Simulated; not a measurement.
We look at the strain energy of Si, cell A over cell B. The value is E(A) − E(B), in meV per atom.

A: Si (Imma), 4 atoms in the cell, strained: lattice held at the given values, k-point mesh 5×7×8 on the run's own vectors.
```
Si
1.0
    5.76350     0.00000     0.00000
    0.00000     4.07541     0.00000
    0.00000     0.00000     3.61875
Si
4
Direct
  0.00666   0.00000   0.00000
  0.24334   0.50000   0.00000
  0.50666   0.50000   0.50000
  0.74334   0.00000   0.50000
```

B: Si (diamond, Fd-3m), 2 atoms in the cell, k-point mesh 10×10×10 on the run's own vectors.
```
Si
1.0
    0.00000     2.73499     2.73499
    2.73499     0.00000     2.73499
    2.73499     2.73499     0.00000
Si
2
Direct
  0.75000   0.75000   0.75000
  0.50000   0.50000   0.50000
```

Plane-wave PAW calculations with the program, its default PAW set, cutoff 420 eV, 500 eV for r2SCAN. The structures are at rest with PBE, within the held lattices; other levels are single points on them. HSE06 runs on coarser k-point meshes, mended by the PBE difference between the two meshes. Neutral cells; Fermi-Dirac smearing of at most 0.05 eV in the solids, energies taken to zero width. The lattices are those relaxed with PBE or held as stated, so at other levels the solids can be strained, which adds to the spread. A dispersion term (D3(BJ), or D4 for r2SCAN) was computed beside these levels and is taken off wherever the name lacks it. No zero-point or thermal terms. No phonons were computed, so the higher form may be unstable once its symmetry is let go.

### Question
Give the value at the level HSE06.

### Answer
110 meV/atom for A less B, so Si (diamond, Fd-3m) (B) lies lower.

### Question
List the value at the remaining levels and say how far they part.

### Answer
```tsv
Level	value (meV/atom)	less HSE06
PBE	93	-17
r2SCAN	108	-2
```

The levels span 17 meV/atom, from PBE (93) to HSE06 (110).
